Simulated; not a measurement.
Competing configurations of Sn on the Ga site in beta Ga2O3, charge +1, each relaxed. Neighbours of the defect centre in Å:

A. started at the Ga(1) site; started 0.95 Å off site, one bond broken: O 1.95, O 1.96, O 1.96, O 1.98, Ga 3.14, Ga 3.14
B. started at the Ga(2) site: O 2.05, O 2.05, O 2.05, O 2.10, O 2.13, O 2.13

Method: PBE, PAW (plane waves to 420 eV). Set-up: 120-site cell; 2×2×2 shifted k-points; host gap 2.01 eV; charged states image-corrected; no spin–orbit coupling; energies good to tenths of an eV; flagged in the runs: for some of the defects a doubtful potential alignment, a host whose relaxation on this sampling wasn't shown to rest, a strain field that reaches the edge of the cell.

B is the lowest of those found; A lies 0.92 eV above it.
